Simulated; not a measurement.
A run: Be with a change (strain tensor (xx, yy, zz, yz, xz, xy) = (−1.18, −0.95, +0.64, −0.02, +0.13, +0.13) %); r2SCAN/PAW, scalar-relativistic without spin-orbit coupling.

Input:

Input:
```yaml
crystal:
  lattice:
    - [2.2349995491, 0.0028271093, 0.0028271093]
    - [-1.1150514261, 1.9386577935, -0.0018052904]
    - [0.0044614505, -0.0007138321, 3.5920030226]
  atoms:
    - { symbol: Be, position: [0.3333333333, 0.6666666667, 0.75] }
    - { symbol: Be, position: [0.6666666667, 0.3333333333, 0.25] }
basis: { ecutwfc: 500, ecutrho_ratio: 4, xc_grid: 4, fft_grid_basis: typed }
kpoints: { mp_grid: { grid: [29, 29, 16] } }
hamiltonian:
  xc: r2scan
  dispersion: none
  pseudopotentials: { kind: paw }
scf: { occupations: { method: fermi_dirac, width: 0.1 }, convergence: { dr2_threshold: 0.0000000002 } }
relax: { f_tol: 0.005, max_steps: 50 }
output: { forces: true, stress: true }
checkpoint: { write: state.ck, write_every: 1000 }
```

Output (explanatory and most iteration lines left out):

```
Relaxation: its limit of steps is 50 (relax.max_steps)
Pseudopotential: Be, paw, valence charge 2
Crystal: 2 atoms, lattice volume = 15.575 Å³
Basis set: ecut = 500 eV, 391 PW (Γ), exchange–correlation on 72×72×108 points (64 copies of the dense FFT grid, shifted against one another)
Bands: 6, of which v1, the nominal top of the filled ones, is band 2 counted from 1 (1 counted from 0)
Symmetry: 2 space group operations
Space group: P-1 (ITA 2), of the structure as read, at distance tolerance 2.5e-5 Å
k-points: 6729 of 13456
Functional: x = r2scan, c = r2scan; τ floored in thin density (d = 2e-4 eV/Å³)
SCF iter   1: F=—  HF=-186.661375 eV  |F-HF|=—  |Δ(HF+E_count)|=         —  Δρ=3.86e-3  dr2=1.72e-3  dr2_τ=5.99e-2  ethr=1.77e-3  ⟨swp⟩=5.5  Hψ=367205  notcnv=0
SCF iter   2: F=—  HF=-186.671753 eV  |F-HF|=—  |Δ(HF+E_count)|=   1.04e-2  Δρ=3.66e-3  dr2=1.60e-3  dr2_τ=5.58e-6  ethr=4.31e-5  ⟨swp⟩=2.0  Hψ=134580  notcnv=0
SCF 1 converged in 10 iterations: F = -186.671559 eV  dr2 = 1.28e-12
relax step   1: F+E_penalty+E_count = -186.67155854 eV  Δ(F+E_penalty+E_count) = +0.000e0 eV  max|allowed force component| = 6.207e-3 eV/Å  Δτ_max = 0.0000 Å  (10 SCF iters, accepted)
Crystal: 2 atoms, lattice volume = 15.575 Å³
SCF iter   1: F=—  HF=-186.671567 eV  |F-HF|=—  |Δ(HF+E_count)|=         —  Δρ=2.96e-5  dr2=7.87e-8  dr2_τ=1.35e-7  ethr=1.51e-9  ⟨swp⟩=2.5  Hψ=262190  notcnv=0
SCF iter   2: F=—  HF=-186.671567 eV  |F-HF|=—  |Δ(HF+E_count)|=   4.37e-8  Δρ=1.33e-5  dr2=1.45e-8  dr2_τ=3.49e-9  ethr=1.51e-9  ⟨swp⟩=1.9  Hψ=50510  notcnv=0
SCF 2 converged in 4 iterations: F = -186.671567 eV  dr2 = 1.97e-11
relax step   2: F+E_penalty+E_count = -186.67156735 eV  Δ(F+E_penalty+E_count) = -8.808e-6 eV  max|allowed force component| = 1.777e-3 eV/Å  Δτ_max = 0.0008 Å  (4 SCF iters, accepted)
Crystal: 2 atoms, lattice volume = 15.575 Å³
SCF iter   1: F=—  HF=-186.671567 eV  |F-HF|=—  |Δ(HF+E_count)|=         —  Δρ=4.45e-7  dr2=1.97e-11  dr2_τ=6.38e-13  ethr=1.00e-12  ⟨swp⟩=1.0  Hψ=373988  notcnv=0
SCF iter   2: F=-186.671567 eV  HF=-186.671567 eV  |F-HF|=2.56e-12  |Δ(HF+E_count)|=  7.42e-12  Δρ=2.28e-7  dr2=5.09e-12  dr2_τ=1.23e-13  ethr=1.00e-12  ⟨swp⟩=2.6  Hψ=79615  notcnv=0
SCF 3 converged in 2 iterations: F = -186.671567 eV  dr2 = 5.09e-12
SCF converged after 2 iterations
Free energy (F): -186.671567 eV
Internal energy: -186.668390 eV  (E = F + TS)
E sigma→0 (E₀):  -186.669979 eV
Entropy (-TS):   -0.003177 eV (-1.589 meV/atom)
Fermi energy:    8.496480 eV
--- Forces (eV/Å), atoms counted from 1 ---
  atom   1  Be    -0.00177633     0.00163318    -0.00000223
  atom   2  Be     0.00177633    -0.00163318     0.00000223
--- Stress (GPa, compression-positive) ---
        4.390168      -0.439441      -0.427649
       -0.439441       3.575396       0.068041
       -0.427649       0.068041      -2.639176
  P = ⅓ Tr σ = 1.7755 GPa (17.755 kbar)
--- Relaxed structure (2 steps of the walk, 2 accepted, 0 SCFs on fresh bases) ---
  atoms:
    - { symbol: Be, position: [0.3332076111704391, 0.666950570711974, 0.7500005170526491] }
    - { symbol: Be, position: [0.6667923888295608, 0.3330494292880257, 0.2499994829473509] }
```

Whether these cells are dynamically stable was not tested. The cell was made from Be in the hcp (Mg type) structure (space group P6_3/mmc, No. 194) by this change: strain tensor (xx, yy, zz, yz, xz, xy) = (−1.18, −0.95, +0.64, −0.02, +0.13, +0.13) %.
